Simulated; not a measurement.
## KTaO3: biaxial strain +2.50 %, plane normal [111], relaxed out of plane

The parent structure is KTaO₃ in the cubic perovskite structure (space group Pm-3m, No. 221; a = 3.9520 Å). Axes: x, y, z lie along the cube axes.

Modification: tensile biaxial strain of 2.50 % in the plane normal to [111], as in epitaxy on a mismatched substrate; the out-of-plane cell vector and the atoms relax.

Computed with LDA (plane waves to 420 eV, PAW, without spin-orbit coupling). Settings: 8×8×8 k-points, 0.05 eV Fermi–Dirac smearing.

The volume per atom goes up by 0.362 Å³, from 12.34 Å³ to 12.71 Å³ and the space group goes from Pm-3m (No. 221) to R-3m (No. 166). The shortest interatomic distance rises by 0.020 Å, from 1.976 Å to 1.996 Å and the energy goes up by 18 meV/atom. The pressure (mean of the normal stresses, compression positive) falls by 5.95 GPa to -5.96 GPa and the band gap falls by 0.20 eV, from 2.13 eV to 1.93 eV. The gap character amounts to indirect, T → Γ and the smallest direct gap drops by 0.27 eV (2.73 eV → 2.46 eV). The hole mass is 2.2 mₑ out of plane, 1.3 mₑ in plane (at T). The out-of-plane strain is -2.02 % and the ratio −ε⊥/ε∥ comes out as 0.81.

With Ta present, leaving out spin-orbit coupling can change the band edges. Effective masses come from finite differences of ±0.01 Å⁻¹. Whether these cells are dynamically stable was not tested. Labels are those of the standard path for the cell's own space group.

The program is a code for electronic structure.
